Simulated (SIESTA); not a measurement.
```xyz
5
Lattice="4.1076 0.0000 0.0000 0.0000 4.1076 0.0000 0.0000 0.0000 4.1076" Properties=species:S:1:pos:R:3 pbc="T T T"
Ba     0.0000     0.0000     0.1500
Sn     2.0538     2.0538     2.0538
O      2.0538     0.0000     2.0538
O      0.0000     2.0538     2.0538
O      2.0538     2.0538     0.0000
```

Computed with GGA PBEsol, numerical atomic orbitals DZP, PseudoDojo PBEsol standard norm-conserving potentials (rewritten from UPF to PSML) (SIESTA).

The set-up and first iterations of a SIESTA log for BaSnO₃ (P4mm, 5 atoms in the cell):

```
reinit: Reading from file input.fdf

reinit: System Name: BaSnO3
reinit: System Label: BaSnO3

coor:   Atomic-coordinates input format  =     Cartesian coordinates
coor:                                          (in Angstroms)

siesta: Atomic coordinates (Bohr) and species
siesta:      0.00000   0.00000   0.28346  1        1
siesta:      3.88116   3.88116   3.88116  2        2
siesta:      3.88116   0.00000   3.88116  3        3
siesta:      0.00000   3.88116   3.88116  3        4
siesta:      3.88116   3.88116   0.00000  3        5

siesta: System type = bulk

initatomlists: Number of atoms, orbitals, and projectors:      5    66    89

siesta: ******************** Simulation parameters ****************************
redata: Spin configuration                          = none
redata: Time-Reversal Symmetry                      = T
redata: Number of Atomic Species                    =        3
   [... lines left out ...]
diag: Use parallel 2D distribution                  =   F
diag: Parallel block-size                           = 64
diag: Parallel distribution                         =     1 x     1
diag: Used triangular part                          = Lower
diag: Absolute tolerance                            =  0.100E-15
diag: Orthogonalization factor                      =  0.100E-05
diag: Memory factor                                 =  1.0000

superc: Internal auxiliary supercell:     5 x     5 x     5  =     125
superc: Number of atoms, orbitals, and projectors:    625   8250  11125

                        Begin CG opt. move =      0

superc: Internal auxiliary supercell:     5 x     5 x     5  =     125
superc: Number of atoms, orbitals, and projectors:    625   8250  11125

outcell: Unit cell vectors (Ang):
        4.107640    0.000000    0.000000
        0.000000    4.107640    0.000000
        0.000000    0.000000    4.107640

outcell: Cell vector modules (Ang)   :    4.107640    4.107640    4.107640
outcell: Cell angles (23,13,12) (deg):     90.0000     90.0000     90.0000
outcell: Cell volume (Ang**3)        :     69.3070
new_DM -- step:     1
Initializing Density Matrix...

Attempting to read DM from file... Failed...
DM filled with atomic data:

InitMesh: MESH = 48 x 48 x 48 = 110592
InitMesh: Mesh cutoff (required, used) =   300.000   377.398 Ry

stepf: Fermi-Dirac step function
        iscf     Eharris(eV)        E_KS(eV)     FreeEng(eV)     dDmax    Ef(eV) dHmax(eV)
   scf:    1    -4213.917690    -4243.651864    -4243.651864  1.780385 -8.368983  8.375616
   scf:    2    -4252.584445    -4249.013433    -4249.013433  0.519609 -7.809319  3.334629
   scf:    3    -4249.889327    -4249.644399    -4249.644399  0.285746 -7.593457  1.271638
   scf:    4    -4249.695570    -4249.674582    -4249.674582  0.090402 -7.943082  0.160509
   scf:    5    -4249.670632    -4249.674651    -4249.674651  0.039030 -7.894120  0.137458
   scf:    6    -4249.677161    -4249.676282    -4249.676282  0.011251 -7.904456  0.022231
```

The run relaxes the atoms in a fixed cell by conjugate gradients, with at most 40 steps (MD.Steps) and a force limit of 0.001 eV/Å (MD.MaxForceTol).

Problem. Will this run converge, and how will it end?

Solution. The relaxation ended unconverged. The first SCF cycle converges, but when the steps run out the largest force is still 0.005 eV/Å, above the limit of 0.001 eV/Å. The run gives no final result for the task that was set. The log goes on:

```
   scf:    7    -4249.676325    -4249.676324    -4249.676324  0.003538 -7.907794  0.006130
   scf:    8    -4249.676328    -4249.676327    -4249.676327  0.000436 -7.905825  0.000841
   scf:    9    -4249.676327    -4249.676327    -4249.676327  0.000086 -7.905382  0.000195
SCF Convergence by DM+H criterion
max |DM_out - DM_in|         :     0.0000857841
max |H_out - H_in|      (eV) :     0.0001945233
SCF cycle converged after 9 iterations

Using DM_out to compute the final energy and forces

siesta: E_KS(eV) =            -4249.6763

siesta: E_KS - E_eggbox =     -4249.6763

siesta: Atomic forces (eV/Ang):
     1   -0.000000    0.000000   -0.980333
     2    0.000000   -0.000000    0.573884
     3   -0.000000   -0.000000    0.133145
     4   -0.000000    0.000000    0.133145
     5   -0.000000    0.000000    0.131710
   Tot   -0.000000   -0.000000   -0.008449
   Max    0.980333
   Res    0.299243    sqrt( Sum f_i^2 / 3N )
   Max    0.980333    constrained

Stress tensor Voigt[x,y,z,yz,xz,xy] (kbar):      -81.88      -81.88      -79.62        0.00        0.00       -0.00
(Free)E + p*V (eV/cell)    -4246.1671
Target enthalpy (eV/cell)    -4249.6763

                        Begin CG opt. move =     40

   [... lines left out ...]
outcell: Cell volume (Ang**3)        :     69.3070
        iscf     Eharris(eV)        E_KS(eV)     FreeEng(eV)     dDmax    Ef(eV) dHmax(eV)
siesta: FreeEng =     -4249.747924
   [... lines left out ...]

siesta: Stress tensor (static) (eV/Ang**3):
siesta:    -0.046971    0.000000   -0.000000
siesta:     0.000000   -0.046971    0.000000
siesta:    -0.000000    0.000000   -0.046848

siesta: Cell volume =         69.307004 Ang**3

siesta: Pressure (static):
siesta:                Solid            Molecule  Units
siesta:           0.00051113          0.00051169  Ry/Bohr**3
siesta:           0.04692979          0.04698081  eV/Ang**3
siesta:          75.18981121         75.27156206  kBar
```

The starting cell has typed, rounded lattice constants, without a prior relaxation at this level. Its lattice was rescaled by up to half a per cent. For this run, on top of that: one atom moved by 0.15 angstrom. Values carry the incompleteness of an atom-centred basis.

The run was DFT, GGA PBEsol, numerical atomic orbitals DZP, PseudoDojo PBEsol standard norm-conserving potentials (rewritten from UPF to PSML). Main settings of its input:

| key | value |
|---|---|
| XC.functional | GGA |
| XC.authors | PBEsol |
| potentials | PseudoDojo PBEsol standard |
| PAO.BasisSize | DZP |
| PAO.EnergyShift | 0.005 Ry |
| MeshCutoff | 300 Ry |
| kgrid.MonkhorstPack | 3 3 3 |
| OccupationFunction | FD |
| ElectronicTemperature | 20 meV |
| MaxSCFIterations | 150 |
| SCF.Mixer.Method | Pulay |
| SCF.Mixer.Weight | 0.25 |
